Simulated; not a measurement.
An input (PBEsol, PAW, 420 eV (no SOC)):

Input:
```yaml
crystal:
  lattice:
    - [0, 2.973250814, 2.973250814]
    - [2.973250814, 0, 2.973250814]
    - [2.973250814, 2.973250814, 0]
  atoms:
    - { symbol: Te, position: [0.25, 0.25, 0.25] }
    - { symbol: Pt, position: [0, 0, 0] }
basis: { ecutwfc: 420, ecutrho_ratio: 4, xc_grid: 2, fft_grid_basis: typed }
kpoints: { mp_grid: { grid: [14, 14, 14] } }
hamiltonian:
  xc: pbesol
  dispersion: none
  pseudopotentials: { kind: paw }
scf: { occupations: { method: fermi_dirac, width: 0.05 }, convergence: { dr2_threshold: 0.0000000002 } }
output: { forces: true, stress: true }
checkpoint: { write: state.ck, write_every: 1000 }
```

Which symmetry and how many k-points will the program report, and about how many plane waves at Γ?

Space group F-43m (ITA 216) with 24 operations, k-points 104 of 2744, and 965 plane waves at Γ.

Stability against distortions was not tested. All final runs are without spin polarisation. The cell was made from PbTe in a hypothetical zinc-blende form (real PbTe is rock salt) by this change: Pb → Pt; the result is a hypothetical phase, not in the database extracts checked.
